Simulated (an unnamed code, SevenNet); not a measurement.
**Lattice parameter a of LaBr3 (P6₃/m, No. 176) at several levels of theory**

No measured value is used here.

| level (code) | value (Å) |
|---|---|
| SevenNet-l3i5 | 8.157 |
| PBE (unnamed code) | 8.146 |
| PBE-D4 (unnamed code) | (withheld) |
| r²SCAN+rVV10 (unnamed code) | 7.967 |
| HSE06 (unnamed code) | 8.071 |

Fill in the missing entries.


- PBE-D4 (unnamed code), value (Å): 7.948

Cutoffs and k meshes differ between the levels. The unnamed code's density-functional and Hartree–Fock values are scalar-relativistic unless marked +SOC, with PAW data made under PBE.

Machine-learned potentials (SevenNet-l3i5) are trained on DFT data: a solid inside that data is no test of them.
